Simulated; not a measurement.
```xyz
52
Lattice="5.0824 -0.0004 -0.0827 -0.0014 5.0819 -0.1136 -1.3127 -0.6278 27.6342" Properties=species:S:1:pos:R:3 pbc="T T T"
Si    -0.1050    -0.2191     4.0810
Si     2.8760     2.5856     0.3964
Si     2.3922     0.0465     2.2317
Si     0.3489     2.3577     5.8060
O     -0.0112     0.8571     5.2929
O      0.9275     0.2319     2.9064
O      2.8896     1.4300     1.5352
O      3.4731    -0.3157     3.3855
O      0.2189     3.3845     4.5511
O      2.2253    -1.1393     1.1215
Si     0.4827     0.3860    11.1846
Si     2.9154     2.8182     7.5327
Si     2.9399     0.3264     9.3628
Si     0.5844     3.0465    12.8994
O      0.6857     1.9069    11.7308
O      1.9233    -0.0648    10.5719
O      2.6465     1.8250     8.7947
O      4.4698     0.3048     9.9053
O     -0.6479     2.6914     7.0439
O     -0.0138     4.4431    12.2591
O      1.8835     2.4513     6.3314
O      2.7273    -0.7276     8.1402
Ga     2.9855     3.1062    15.0588
Ga     0.1580     1.0597    15.2180
Zr     2.8222     0.6891    17.3211
Zr     0.3039     3.4862    17.5860
O      4.5825     2.3464    13.8984
O      1.9707     4.0404    16.5339
O      4.1868     2.1240    16.4439
O      1.9697     3.5034    13.5845
O      4.3745     4.6337    15.7203
O      1.9436     1.4020    15.4789
Zr     3.1761     3.6734    20.2711
Zr     0.4457     1.0801    20.0190
Zr     3.7244     0.7636    23.0662
Zr     0.8329     3.2939    22.6844
O      1.7029     4.5990    19.1447
O      4.1869     2.3743    19.0716
O      2.3871     4.5605    22.0971
O      4.4073     2.1623    21.7090
O      4.2355     4.8800    18.5020
O      1.4009     1.8335    18.1834
O      4.7726     4.7186    21.1777
O      1.7680     2.3157    20.8939
Ga     3.9515     1.7341    26.0455
Ga     1.2821     1.0397    24.9376
O      4.8077     2.2387    24.4153
O      5.7154     1.3552    26.6903
O      5.3489     4.8382    23.8090
O      2.1700     2.0903    23.5773
O      3.0183     2.3614    27.4455
O      2.9982     0.3366    25.2264
```

The first 22 atoms are the substrate (SiO2-cr), the rest the film (ZrO2-t).

Levels used, each named beside its values: PBE (plane waves to 420 eV, PAW); HSE06 (plane waves to 420 eV, PAW). Geometries and values that name no level are of the first. Scalar-relativistic, without spin–orbit coupling; PBE gaps are too small against experiment. Its k-point mesh 5×5×1, Fermi–Dirac width 0.05 eV. HSE06 ran on meshes of its own (4×4×3, 5×5×3); its edges and gaps are taken over the mesh and over extra points off it, mostly where PBE has its edges.

Describe the bonding at the interfaces and give the band alignment.

A periodic stack without vacuum, tetragonal ZrO2 (0 0 1) on alpha cristobalite (0 0 1), 2 Ga on Zr sites and one O taken out at each interface, 2 anions of the cut taken off so that formal charges cancel (film strained to the substrate, faces as cut): substrate slab Si8O14, film Ga4Zr6O20, surface cells [[0, 1], [-1, 0]] and [[-1, 1], [-1, -1]], film strained by -0.7 and -0.7 %, faces Si/Si and O/O as cut (like faces can put a slab off its formula).
- interface area = 25.8 Å²
- period = 27.59 Å
- gaps between the outermost planes at the two interfaces = 0.72 and 0.55 Å
- O–Si contacts across the interfaces within 1.22 times the sum of covalent radii = 4, mean 1.65 Å
- Fermi level over the substrate's valence edge (PBE) = +2.08 eV
- valence offset, film less substrate (PBE, at the middle of a substrate layer that carries a field) = +0.38 eV
- conduction offset (PBE, at the middle of a substrate layer that carries a field) = -1.02 eV
- valence offset, film less substrate (HSE06 edges on the PBE line-up, at the middle of a substrate layer that carries a field) = +0.67 eV
- conduction offset (HSE06 edges on the PBE line-up, at the middle of a substrate layer that carries a field) = -0.88 eV
- spin-polarised check at this geometry = falls back to no moment
- slope of the mean potential energy in the substrate = +1.7 MV/cm × e
- levels of the stack inside the substrate's PBE gap at the listed points (of the film's bands or of the interfaces) = 45
